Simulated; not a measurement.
Start from TlBiS2 (space group R-3m, No. 166; a = 4.157 Å, c = 22.334 Å (hexagonal axes)).

Method: plane-wave PAW DFT at the PBE level (unnamed code 420 eV), no spin-orbit coupling.

Strains are applied to the cell and any free atomic positions relax.

One change was made to it. Results:

```json
[
 {"quantity": "mean gap deformation potential ΔEg/Δln V", "base": "–", "after": "+2.8 eV"},
 {"quantity": "valence-band top at Γ (three highest levels, from the VBM)", "base": "0.00, -1.44, -1.44 eV", "after": "0.00, -1.35, -1.35 eV"},
 {"quantity": "hole mass", "base": "0.25 mₑ along c, 0.23 mₑ across (at Γ)", "after": "0.30 mₑ along c, 0.25 mₑ across (at Γ)"},
 {"quantity": "largest internal atomic displacement", "base": "–", "after": "0.013 Å"}
]
```

Task: What was done to the base?
(A) isotropic strain +0.60 %
(B) isotropic strain +3.00 %
(C) isotropic strain +1.80 %
(D) isotropic strain +2.40 %

Result: A, isotropic strain +0.60 %. For comparison, the valence-band top at Γ in the other runs: isotropic strain +2.40 % gives 0.00, -1.11, -1.11 eV; isotropic strain +1.80 % gives 0.00, -1.19, -1.19 eV; isotropic strain +3.00 % gives 0.00, -1.04, -1.04 eV.

Spin-orbit coupling, missing from the scalar runs, can matter with Bi and Tl. Masses are band curvatures over ±0.01 Å⁻¹ around the edge. No phonon test of stability was made.
